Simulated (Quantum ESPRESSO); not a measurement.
## Worked example: self-consistent single point of Cs2O2 (Cmcm, 4 atoms in the cell) in Quantum ESPRESSO

Method of the run: LDA (PZ), GBRV 1.5 ultrasoft (LDA) pseudopotentials (plane waves; Quantum ESPRESSO 7.5).

Input:

```fortran
&CONTROL
    calculation = 'scf'
    prefix = 'Cs2O2'
    outdir = './work'
    pseudo_dir = './'
    tprnfor = .true.
    tstress = .true.
/
&SYSTEM
    ibrav = 0
    nat = 4
    ntyp = 2
    ecutwfc = 40
    ecutrho = 200
    occupations = 'smearing'
    smearing = 'fermi-dirac'
    degauss = 0.0073499
/
&ELECTRONS
    conv_thr = 1.0d-9
    mixing_beta = 0.5
/
ATOMIC_SPECIES
Cs   132.9055  cs_lda_v1.uspp.F.UPF
O     15.9990  o_lda_v1.2.uspp.F.UPF
CELL_PARAMETERS {bohr}
   3.871521596   -11.824938548     0.000000000
   3.871521596    11.824938548     0.000000000
   0.000000000     0.000000000     8.455076877
ATOMIC_POSITIONS {angstrom}
Cs    2.048721000   -1.565122899    3.355675500
Cs    2.048721000    1.565122899    1.118558500
O     2.048721000   -4.795488504    3.355675500
O     2.048721000    4.795488504    1.118558500
K_POINTS {automatic}
7 7 6  0 0 0
```

Output (repeated stretches shortened):

```
     Message from routine setup:
     using ibrav=0 with symmetry is DISCOURAGED, use correct ibrav instead
     G-vector sticks info
     --------------------
     sticks:   dense  smooth     PW     G-vecs:    dense   smooth      PW
     Sum        1457    1165    367                36935    26463    4653

     bravais-lattice index     =            0
     lattice parameter (alat)  =      12.4426  a.u.
     unit-cell volume          =     774.1554 (a.u.)^3
     number of atoms/cell      =            4
     number of atomic types    =            2
     number of electrons       =        30.00
     number of Kohn-Sham states=           19
     kinetic-energy cutoff     =      40.0000  Ry
     charge density cutoff     =     200.0000  Ry
     scf convergence threshold =      1.0E-09
     mixing beta               =       0.5000
     number of iterations used =            8  plain     mixing
     Exchange-correlation= SLA  PZ   NOGX NOGC
                           (   1   1   0   0   0   0   0)

     crystal axes: (cart. coord. in units of alat)
               a(1) = (   0.311151  -0.950360   0.000000 )
               a(2) = (   0.311151   0.950360   0.000000 )
               a(3) = (   0.000000   0.000000   0.679528 )

     reciprocal axes: (cart. coord. in units 2 pi/alat)
               b(1) = (  1.606937 -0.526116  0.000000 )
               b(2) = (  1.606937  0.526116 -0.000000 )
               b(3) = ( -0.000000  0.000000  1.471611 )

     ./cs_lda_v1.uspp.F.UPF
     Pseudo is Ultrasoft + core correction, Zval =  9.0
     Using radial grid of  905 points,  6 beta functions with:
     Q(r) pseudized with  6 coefficients,  rinner =    1.500   1.500   1.500
                                                       1.500   1.500

     ./o_lda_v1.2.uspp.F.UPF
     Pseudo is Ultrasoft + core correction, Zval =  6.0
     Using radial grid of  737 points,  5 beta functions with:
     Q(r) pseudized with  8 coefficients,  rinner =    0.900   0.900   0.900
                                                       0.900   0.900

     atomic species   valence    mass     pseudopotential
     Cs                9.00   132.90550     Cs( 1.00)
     O                 6.00    15.99900     O ( 1.00)

      8 Sym. Ops., with inversion, found ( 4 have fractional translation)

   Cartesian axes

     site n.     atom                  positions (alat units)
         1        Cs     tau(   1) = (   0.3111510  -0.2377042   0.5096456  )
         2        Cs     tau(   2) = (   0.3111510   0.2377042   0.1698819  )
         3        O      tau(   3) = (   0.3111510  -0.7283183   0.5096456  )
         4        O      tau(   4) = (   0.3111510   0.7283183   0.1698819  )

     number of k points=    64  Fermi-Dirac smearing, width (Ry)=  0.0073
                       cart. coord. in units 2pi/alat
        k(    1) = (   0.0000000   0.0000000   0.0000000), wk =   0.0068027
        k(    2) = (   0.0000000   0.0000000   0.2452685), wk =   0.0136054
        k(    3) = (   0.0000000   0.0000000   0.4905369), wk =   0.0136054
   [... 61 lines left out ...]

     Dense  grid:    36935 G-vectors     FFT dimensions: (  60,  60,  40)

     Smooth grid:    26463 G-vectors     FFT dimensions: (  54,  54,  36)

     Initial potential from superposition of free atoms

     starting charge      29.9363, renormalised to      30.0000

     Self-consistent Calculation

     iteration #  1     ecut=    40.00 Ry     beta= 0.50
     Davidson diagonalization with overlap
     ethr =  1.00E-02,  avg # of iterations =  2.1

     total energy              =    -190.21924366 Ry
     estimated scf accuracy    <       0.60175667 Ry

     iteration #  2     ecut=    40.00 Ry     beta= 0.50
     Davidson diagonalization with overlap
     ethr =  2.01E-03,  avg # of iterations =  2.9

     total energy              =    -190.40547863 Ry
     estimated scf accuracy    <       0.34583391 Ry

     iteration #  3     ecut=    40.00 Ry     beta= 0.50
     Davidson diagonalization with overlap
     ethr =  1.15E-03,  avg # of iterations =  2.0

     total energy              =    -190.46026074 Ry
     estimated scf accuracy    <       0.00633530 Ry

   [... 6 blocks of this kind left out ...]

     iteration # 10     ecut=    40.00 Ry     beta= 0.50
     Davidson diagonalization with overlap
     ethr =  1.04E-11,  avg # of iterations = 10.7

     total energy              =    -190.46221324 Ry
     estimated scf accuracy    <          5.0E-09 Ry

     iteration # 11     ecut=    40.00 Ry     beta= 0.50
     Davidson diagonalization with overlap
     ethr =  1.04E-11,  avg # of iterations =  2.5

     End of self-consistent calculation

          k = 0.0000 0.0000 0.0000 (  3321 PWs)   bands (ev):

   -16.5926 -16.3416 -11.2274 -11.2180  -4.0711  -3.4183  -2.8401  -2.8375
    -2.8294  -2.6330   3.0442   3.1587   3.1622   3.1715   3.1741   3.2361
     7.4605   8.1542   9.1277

          k = 0.0000 0.0000 0.2453 (  3321 PWs)   bands (ev):

   -16.5630 -16.3441 -11.2606 -11.2493  -3.9830  -3.3961  -2.8771  -2.8067
    -2.7974  -2.7148   2.9367   2.9785   3.0404   3.0533   3.0804   3.1898
     7.9130   8.4273   9.3758

   [... 62 blocks of this kind left out ...]

     the Fermi energy is     3.2187 ev

!    total energy              =    -190.46221324 Ry
     estimated scf accuracy    <          7.3E-11 Ry
     smearing contrib. (-TS)   =      -0.02554180 Ry
     internal energy E=F+TS    =    -190.43667145 Ry

     The total energy is F=E-TS. E is the sum of the following terms:
     one-electron contribution =     -33.32205949 Ry
     hartree contribution      =      30.67803275 Ry
     xc contribution           =     -74.26838562 Ry
     ewald contribution        =    -113.52425908 Ry

     convergence has been achieved in  11 iterations

     Forces acting on atoms (cartesian axes, Ry/au):

     atom    1 type  1   force =     0.00000000   -0.00088372    0.00000000
     atom    2 type  1   force =     0.00000000    0.00088372    0.00000000
     atom    3 type  2   force =     0.00000000    0.00404446    0.00000000
     atom    4 type  2   force =     0.00000000   -0.00404446    0.00000000

     Total force =     0.005855     Total SCF correction =     0.000002

          total   stress  (Ry/bohr**3)                   (kbar)     P=      -47.73
  -0.00037866   0.00000000   0.00000000          -55.70        0.00        0.00
   0.00000000  -0.00023157   0.00000000            0.00      -34.06        0.00
   0.00000000   0.00000000  -0.00036312            0.00        0.00      -53.42

   JOB DONE.
```

The run converged in 11 iterations.

The starting cell comes from a database of computed structures (which also holds hypothetical and non-ambient phases and stackings), without a prior relaxation at this level. Its lattice was rescaled by a random factor within 2.5 % of one. With a pressure of about -5 GPa the cell is away from its equilibrium volume at this level. The oxygen atoms are too far apart to form the O–O bonds of real caesium peroxide, so this is a different, hypothetical structure, with holes left in narrow O 2p bands. The run is not spin-polarised, though such holes can carry magnetic moments, so a magnetic state may lie lower. The run gives no clean gap (levels at the Fermi energy are partly filled), which holds for this non-magnetic state only and does not show that the compound is a metal.

Cost on one core of a shared machine: roughly 5 min.
